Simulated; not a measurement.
Start from ZnSnP2 in the chalcopyrite structure (space group I-42d, No. 122; a = 5.622 Å, c = 11.281 Å). Axes: x, y, z lie along a, b, c of the conventional cell.

The values are results of PBEsol (PAW, no SOC), not measurements.

Strains are applied to the cell and any free atomic positions relax; under biaxial strain the out-of-plane vector relaxes too.

One change was made to it. Results:

```json
[
 {"quantity": "energy relative to the base (free energy F)", "base": "0 meV/atom", "after": "+16 meV/atom"},
 {"quantity": "band gap", "base": "0.80 eV", "after": "0.79 eV"},
 {"quantity": "valence-band top at Γ (three highest levels, from the VBM)", "base": "0.00, 0.00, -0.01 eV", "after": "0.00, 0.00, -0.39 eV"}
]
```

Q: What was done to the base?
A. biaxial strain −3.11 %, plane normal [001], relaxed out of plane
B. biaxial strain +4.05 %, plane normal [001], relaxed out of plane
C. tensor shear ε_xz = +0.71 %
D. uniaxial strain ε_zz = −0.45 %
E. tensor shear ε_xy = +3.50 %

A: A, biaxial strain −3.11 %, plane normal [001], relaxed out of plane. For comparison, the energy relative to the base in the other runs: uniaxial strain ε_zz = −0.45 % gives +0.2 meV/atom; biaxial strain +4.05 %, plane normal [001], relaxed out of plane gives +23 meV/atom; tensor shear ε_xz = +0.71 % gives +0.8 meV/atom; tensor shear ε_xy = +3.50 % gives +18 meV/atom.

Whether these cells are dynamically stable was not tested.
